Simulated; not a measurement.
Output of an unnamed-code run (abridged):

```
WARN dft: RAYON_NUM_THREADS=1 ignored (pool sized by the plan → 1); use --threads N
Pseudopotentials: kind: paw
Pseudopotential: Co, paw, valence charge 17
Crystal: 1 atoms, lattice volume = 10.535 Å³
Basis set: ecut = 420 eV, 181 PW (Γ)
Bands: 14, of which v1, the nominal top of the filled ones, is band 9 counted from 1 (8 counted from 0)
Symmetry: 48 space group operations
Space group: Fm-3m (ITA 225), of the structure as read, at distance tolerance 2.2e-5 Å
Magnetic group: BNS 225.116 (UNI 1618), of the structure as read, at distance tolerance 2.2e-5 Å
k-points: 84 of 2197
PAW frozen core: Co, regenerated for the run's functional, and the local potential with it
Initial density: superposition of atomic densities (chi_scale 0.1, normalization cell)
Starting moments: Σ|m| = 3 μB on 1 of 1 site
Initial wavefunctions: pseudopotential atomic-orbital guess
Eigensolver: davidson
Functional: x = slater, c = lda
SCF iter   1: F=—  HF=-5062.806709 eV  |F-HF|=—  |Δ(HF+E_count)|=         —  Δρ=2.37e-1 (↑2.37e-1 ↓8.07e-2)  dr2=1.90e0  dr2_m=2.24e0  M=1.664 μB ∫|m|=1.705 μB  β_m=0.30  ethr=3.10e-3  ⟨swp⟩=5.1  Hψ=11504  notcnv=0
Mixer restart at iter 1: flushing history
all-band conjugate gradients solve this SCF's bands
preconditioner: auto → none
SCF iter   2: F=—  HF=-5061.936565 eV  |F-HF|=—  |Δ(HF+E_count)|=   8.70e-1  Δρ=1.21e-1 (↑7.14e-2 ↓1.21e-1)  dr2=1.58e-1  dr2_m=8.72e-1  M=1.700 μB ∫|m|=1.755 μB  β_m=0.36  ethr=3.10e-3  ⟨swp⟩=2.9  Hψ=6007  notcnv=0  defer=43
SCF iter   3: F=—  HF=-5062.369638 eV  |F-HF|=—  |Δ(HF+E_count)|=   4.33e-1  Δρ=7.11e-2 (↑7.11e-2 ↓6.49e-2)  dr2=3.48e-3  dr2_m=4.46e-1  M=1.660 μB ∫|m|=1.723 μB  β_m=0.62  ethr=9.28e-4  ⟨swp⟩=2.7  Hψ=4980  notcnv=0  defer=43
SCF iter   4: F=—  HF=-5062.742192 eV  |F-HF|=—  |Δ(HF+E_count)|=   3.73e-1  Δρ=1.16e-2 (↑7.95e-3 ↓1.16e-2)  dr2=2.57e-2  dr2_m=5.03e-4  M=1.605 μB ∫|m|=1.695 μB  β_m=0.76  ethr=2.04e-5  ⟨swp⟩=2.0  Hψ=5160  notcnv=0  defer=48
SCF iter   5: F=—  HF=-5062.746086 eV  |F-HF|=—  |Δ(HF+E_count)|=   3.89e-3  Δρ=1.61e-3 (↑1.61e-3 ↓5.13e-4)  dr2=1.30e-4  dr2_m=9.31e-5  M=1.597 μB ∫|m|=1.689 μB  β_m=0.84  ethr=2.04e-5  ⟨swp⟩=2.0  Hψ=4842  notcnv=0  defer=48
SCF iter   6: F=—  HF=-5062.746039 eV  |F-HF|=—  |Δ(HF+E_count)|=   4.67e-5  Δρ=1.90e-4 (↑1.81e-4 ↓1.90e-4)  dr2=9.06e-6  dr2_m=4.97e-8  M=1.597 μB ∫|m|=1.689 μB  β_m=0.92  ethr=7.64e-7  ⟨swp⟩=1.0  Hψ=2744  notcnv=0  defer=48
SCF iter   7: F=—  HF=-5062.746044 eV  |F-HF|=—  |Δ(HF+E_count)|=   5.26e-6  Δρ=1.06e-5 (↑5.82e-6 ↓1.06e-5)  dr2=3.14e-9  dr2_m=6.15e-9  M=1.597 μB ∫|m|=1.688 μB  β_m=0.96  ethr=5.33e-8  ⟨swp⟩=2.2  Hψ=3228  notcnv=0  defer=48
SCF iter   8: F=-5062.746044 eV  HF=-5062.746044 eV  |F-HF|=1.34e-9  |Δ(HF+E_count)|=   1.88e-8  Δρ=3.90e-6 (↑3.90e-6 ↓2.16e-6)  dr2=1.69e-9  dr2_m=8.14e-11  M=1.597 μB ∫|m|=1.688 μB  ethr=1.85e-11  ⟨swp⟩=2.8  Hψ=7683  notcnv=0
SCF 1 converged in 8 iterations: F = -5062.746044 eV  dr2 = 1.69e-9
SCF converged after 8 iterations
Magnetization: 1.5973 μB (9.2986 up, 7.7014 down)
Absolute magnetization: 1.6887 μB (∫|ρ↑−ρ↓|, with the PAW one-centre terms)
Spin contamination: 0.0166 ħ² per cell (⟨S²⟩ above its minimum at these occupations)
Per-site moments (μB) at R_I (Å): [(1.6393016636745725, 1.0150325334111714)]
Free energy (F): -5062.746044 eV
Harris-Foulkes:  -5062.746044 eV  (|F-HF|=1.34e-9)
Internal energy: -5062.709323 eV  (E = F + TS)
E sigma→0 (E₀):  -5062.727683 eV
Entropy (-TS):   -0.036722 eV (-36.722 meV/atom)
Fermi energy:    18.949798 eV
--- Per-component energies (eV) ---
  E_band       = -236.447841
  E_kinetic    = 454.639223
  E_local      = -2794.218907  (includes V_loc(G=0)·N_el)
  E_nonlocal   = 459.190389
  E_hartree    = 1168.838686
  E_xc         = -157.881964
  E_vxc        = -204.967243  (∫ρ·V_xc dr)
  E_paw        = -1452.279213  (= ΣΔE_a)
  E_vpaw       = -488.771501  (= ΣTr[D̂ρ^β])
  E_aug_tail   = 0.000036  (compensation charges beyond the density's cutoff)
  E_ewald      = -2741.415822
  E_core_change = 0.418251  (= ΣΔE_core)
  E_smearing   = -0.036722  (= −TS)
  E_closure    = -0.000000  (closes the sum)
  Σ components = -5062.746044   (vs F -5062.746044, Δ=0.00e0)
--- Forces (eV/Å), atoms counted from 1 ---
  atom   1  Co     0.00000000    -0.00000000    -0.00000000
  max |Σ_I F_I| component: 3.29e-32 eV/Å
--- Stress (GPa, compression-positive) ---
      -10.871543      -0.000000      -0.000000
        0.000000     -10.871543       0.000000
        0.000000      -0.000000     -10.871543
  P = ⅓ Tr σ = -10.8715 GPa (-108.715 kbar)
  The stress holds the Pulay correction. Without it, at fixed plane waves, as pw.x and ABINIT print it: P = -11.1789 GPa
--- Band table (eV; the first three rows and the last of 168) ---
  k-point 0 ↑: bands = ["-76.2975", "-39.7417", "-39.7417", "-39.7417", "9.6747", "16.2878", "16.2878", "16.2878", "17.4847", "17.4847", "42.0144", "46.4657", "46.4657", "46.4657"]
  k-point 1 ↑: bands = ["-76.2938", "-39.7632", "-39.7447", "-39.7447", "9.9154", "16.2172", "16.3475", "16.3475", "17.4596", "17.4596", "41.4393", "44.2522", "46.0774", "46.0774"]
  k-point 2 ↑: bands = ["-76.2836", "-39.8223", "-39.7529", "-39.7529", "10.6105", "16.0488", "16.4734", "16.4734", "17.4367", "17.4367", "38.5347", "43.0874", "45.4008", "45.4008"]
  k-point 83 ↓: bands = ["-74.2832", "-38.1416", "-38.1085", "-38.0084", "15.7583", "16.5840", "16.9416", "19.0894", "20.3274", "26.4787", "28.4346", "30.6325", "31.7125", "48.5422"]
```

The structure:

```xyz
1
Lattice="0.0000 1.7400 1.7400 1.7400 0.0000 1.7400 1.7400 1.7400 0.0000" Properties=species:S:1:pos:R:3 pbc="T T T"
Co     0.0000     0.0000     0.0000
```
Moments meant for the start (each program seeds them in its own way; μB, in the order of the atoms Co): 3.0.

Task: Reconstruct the input of this run.

Result: Other spellings and defaults could give the same log, and not every line can be read from it. The input that was run (DFT, LDA (PW92), plane waves, default PAW files made with PBE):

Unnamed-code input:
```yaml
crystal:
  lattice:
    - [0.000000, 1.739967, 1.739967]
    - [1.739967, 0.000000, 1.739967]
    - [1.739967, 1.739967, 0.000000]
  atoms:
    - { symbol: Co, position: [0.000000, 0.000000, 0.000000], spin: 3.0 }
basis:
  ecutwfc: 420.0
kpoints:
  mp_grid:
    grid: [13, 13, 13]
hamiltonian:
  xc: lda
  pseudopotentials:
    kind: paw
magnetization:
  spin_polarized: true
scf:
  occupations:
    method: fermi_dirac
    width: 0.1
output:
  forces: true
  eigenvalues: true
  stress: true
```

The starting cell comes from a database of computed structures (which also holds hypothetical and non-ambient phases and stackings), without a prior relaxation at this level. Its lattice was rescaled by a random factor within 2.5 % of one. With one magnetic atom in the cell only a parallel order is possible. With a pressure of about -11 GPa the cell is away from its equilibrium volume at this level. The unnamed code's pressure includes its estimate of the finite-basis (Pulay) stress.

The unnamed code is an electronic-structure program.
